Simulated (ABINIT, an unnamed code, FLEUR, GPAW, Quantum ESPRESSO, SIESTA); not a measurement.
## One structure in several programs: CoGa (P1, 2 atoms in the cell)

Self-consistent single point, at a second geometry (atoms moved at random). First geometry:

```yaml
crystal:
  lattice:
    - [2.88000, 0.00000, 0.00000]
    - [0.00000, 2.88000, 0.00000]
    - [0.00000, 0.00000, 2.88000]
  atoms:
    - { symbol: Ga, position: [0.50000, 0.50000, 0.50000] }
    - { symbol: Co, position: [0.00000, 0.00000, 0.00000] }
```

Second geometry:
```xyz
2
Lattice="2.8800 0.0000 0.0000 0.0000 2.8800 0.0000 0.0000 0.0000 2.8800" Properties=species:S:1:pos:R:3 pbc="T T T"
Ga     1.4935     1.4175     1.4604
Co    -0.0535     0.0225    -0.0204
```

Shared settings, as the unnamed code writes them: kpoints.mp_grid.grid = 8 8 8; scf.occupations.method = fermi_dirac; scf.occupations.width = 0.1 eV. Potentials and cutoffs stand in the table.

| code | model | ΔF from the first geometry (meV/atom) | pressure (GPa) | largest force (eV/Å) | cutoff |
|---|---|---|---|---|---|
| unnamed code | PBE, default PAW files | 23.5 | 1.63 | 0.775 | default |
| FLEUR | PBE, all-electron FLAPW (FLEUR), scalar-relativistic valence | 23.7 | – | 0.786 | Kmax 4.5 1/bohr |
| ABINIT | PBE, norm-conserving pseudopotentials (PseudoDojo nc-sr-05 PBE standard) | 23.7 | 2.01 | 0.780 | 48 Ha |
| Quantum ESPRESSO | PBE, PseudoDojo standard norm-conserving (PBE) pseudopotentials | 23.7 | 2.03 | 0.780 | 100 Ry |
| GPAW | PBE, GPAW PAW datasets PBE (gpaw-data 1.0.1) | 24.7 | 3.56 | 0.814 | 850 eV |
| SIESTA | GGA PBE, numerical atomic orbitals DZP, PseudoDojo PBE standard norm-conserving potentials (rewritten from UPF to PSML) | 26.0 | 1.71 | 0.860 | grid 400 Ry |

A dash marks a value that a program does not give, or that is left out as unsure.

On the unnamed code's run: spin polarisation is off.

The spread over the programs that give each value: ΔF from the first geometry within 2.5 meV/atom; pressure within 1.93 GPa; largest force within 0.085 eV/Å.

SIESTA uses small atom-centred bases, whose incompleteness enters pressures, forces and empty levels differently from a plane-wave cutoff. FLEUR treats all electrons, but the usual bases taken here (sphere radii, linearisation, local orbitals, empty states) were not tested for convergence, so the values are no reference for the others. The unnamed code's pressure is given at a fixed set of plane waves, as the other plane-wave codes print theirs; with its correction for the finite basis it is 1.75 GPa. In the pressure, GPAW (by 1.54) lies more than 1 GPa from the median of the plane-wave programs. In the force vectors, SIESTA (by 0.080) lies more than 0.08 eV/Å from the median of the plane-wave programs.

The starting cell has typed, rounded lattice constants, without a prior relaxation at this level. For this run, on top of that: atoms moved at random.

Left out of this page: CP2K (unsound by tests on forces, stress, charge or solver warnings); Elk (not drawn, or without a comparable value).

Keys are those of the unnamed code.
